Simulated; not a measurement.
Defect migration in Cu3Au (Pm-3m): Au vacancy, neutral cell. Calculation: PBE, PAW (plane waves to 420 eV).

Settings: 32 host sites, the relaxed PBE lattice, a 2×2×2 k-point mesh shifted by half a step, smearing 0.10 eV, spin-restricted, no image-charge correction. No zero-point or tunnelling terms. Spin-orbit coupling is left out. Forms of the defect that were not tried may lie lower. The start lies 0.33 eV above the lowest site run (PBE).

Barriers: single points on a 4×4×4 k-point mesh shifted by half a step at the bands' geometries (they differ from the bands' own by up to 0.21 eV, and are uncertain by about as much).

The step: one Cu neighbour of the other sublattice jumps into the vacancy and becomes an antisite; the atom moves 2.61 Å along (0.00, -0.49, -0.49) of the unit cell; from a vacant Au site with 12 nearest neighbours to a vacant Cu site with 12 nearest neighbours, Cu on the Au site 2.67 Å away; the moving atom starts with neighbours 2 Au at 2.67, Au at 2.74; 4 Cu at 2.61, 4 Cu at 2.70 Å and ends with 8 Cu at 2.61, 2 Cu at 2.62, Cu at 2.63 Å.

Problem. What migration barrier of this step does PBE, PAW give?

Solution. 0.50 eV forward and 0.82 eV backward. At the saddle the moving atom has neighbours 2 Au at 2.83; 4 Cu at 2.42, 2 Cu at 2.91 Å. The saddle point's order was not checked, and it lies on a symmetry element of the cell, where a band can be held.
